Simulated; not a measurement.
## Step by step: formation energy of AlP (P6₃/mmc) from the elements

Subject: the formation energy of AlP (P6₃/mmc) from the elements. Reaction: P (black phosphorus) + Al (fcc) → AlP (P6₃/mmc). Negative: the products are lower in energy. The value is per atom of the solid.

AlP (P6₃/mmc), 4 atoms in the cell; this is a structure built by hand that this text hasn't matched to a measured one. Conventional cell: a = b = 4.046 Å, c = 5.421 Å, α = β = 90.00°, γ = 120.00°.

The program with PAW potentials; structures come from PBE+D3(BJ) relaxations, nuclei static, no net charge. The program runs with its default PAW set. Other levels take these structures. The lattices are those relaxed with PBE+D3(BJ), so at other levels the solids can be strained, which adds to the spread. The D3(BJ) dispersion term is taken off the PBE energies; PBEsol was run without one.

Total energies of the cells in eV, at zero smearing width. They compare only within one column; the weights balance every element.

```tsv
cell	atoms	weight	PBE	PBEsol
AlP (P6₃/mmc)	4	+2	-2587.75084	-2530.44743
P (black phosphorus)	4	−1	-3022.56607	-2960.14376
Al (fcc)	1	−4	-537.49609	-524.54710
```

PBE: 2 × (-2587.75084) − (-3022.56607) − 4 × (-537.49609) = -2.951 eV; dividing by 8 atoms gives -0.37 eV/atom.

PBEsol: 2 × (-2530.44743) − (-2960.14376) − 4 × (-524.54710) = -2.563 eV; dividing by 8 atoms gives -0.32 eV/atom.

What follows from the PBE value: A formula unit of AlP has 2 atoms, so it forms with -0.3689 × 2 = -0.738 eV, or -71.2 kJ/mol at 96.485 kJ/mol per eV.
